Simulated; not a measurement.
## Carrier properties of GaP under load (space group P6_3mc)

Here is the system:

```
CELL_PARAMETERS angstrom
      3.80698     0.00000     0.00000
     -1.90349     3.29694     0.00000
      0.00000     0.00000     6.33472
ATOMIC_POSITIONS crystal
  Ga 0.33333 0.66667 0.00124
  Ga 0.66667 0.33333 0.50124
  P  0.33333 0.66667 0.37376
  P  0.66667 0.33333 0.87376
```

The numbers are results of r2SCAN with spin-orbit coupling, rigid bands (plane waves, PAW), not measurements. Condition of this run: biaxial stress in the c plane of 1.4 GPa (compression positive) (the target of the relaxation). How the cell was made: cell and atoms relaxed with PBEsol, then loaded as said.

```yaml
band_gap: 1.70 eV
electron conductivity mass (300 K, dilute): 0.37 (x), 0.37 (y), 0.26 (z) mₑ
hole conductivity mass (300 K, dilute): 0.56 (x), 0.56 (y), 0.91 (z) mₑ
effective density of states N_c (300 K): 9.1e19 cm⁻³
effective density of states N_v (300 K): 1.2e19 cm⁻³
density_of_states_mass_electrons: 2.4 mₑ
density_of_states_mass_holes: 0.61 mₑ
Seebeck coefficient, n-type 1e19 cm⁻³, 300 K: -401 μV/K
Seebeck coefficient, p-type 1e19 cm⁻³, 300 K: 279 μV/K
best p-type power factor at 300 K for τ = 10 fs (best axis; densities from 1e16 to 1e21 cm⁻³ tried, whether or not they can be reached): 7.3 μW/(cm·K²) at 1e20 cm⁻³
```

Rigid bands; masses and Seebeck coefficients take one relaxation time τ for all states and one kind of carrier; polarons and phonon drag are left out. Geometry: cell and atoms relaxed with PBEsol.
